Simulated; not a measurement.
A structure of hexagonal La2O3 strained to silicon (strained as in a stack) off equilibrium:

```
CELL_PARAMETERS angstrom
      3.86787     0.00000     0.00000
     -1.93394     3.34968     0.00000
      0.00000     0.00000     6.24464
ATOMIC_POSITIONS crystal
  La 0.33333 0.66667 0.24737
  La 0.66667 0.33333 0.75263
  O  0.00000 0.00000 0.00000
  O  0.33333 0.66667 0.64531
  O  0.66667 0.33333 0.35469
```

The numbers are results of PBE (plane waves to 420 eV, PAW), not measurements. Spin–orbit coupling is left out. Its k-point mesh 8×8×5, Fermi–Dirac width 0.01 eV.

**Question.** What forces act on the atoms (eV/Å, in the order given), and what is the pressure?

**Answer.** 
| atom | Fx | Fy | Fz |
|---|---|---|---|
| La1 | 0.000 | 0.000 | -0.182 |
| La2 | 0.000 | 0.000 | 0.182 |
| O3 | 0.000 | 0.000 | 0.000 |
| O4 | 0.000 | 0.000 | -0.124 |
| O5 | 0.000 | 0.000 | 0.124 |

Pressure: 4.56 GPa.
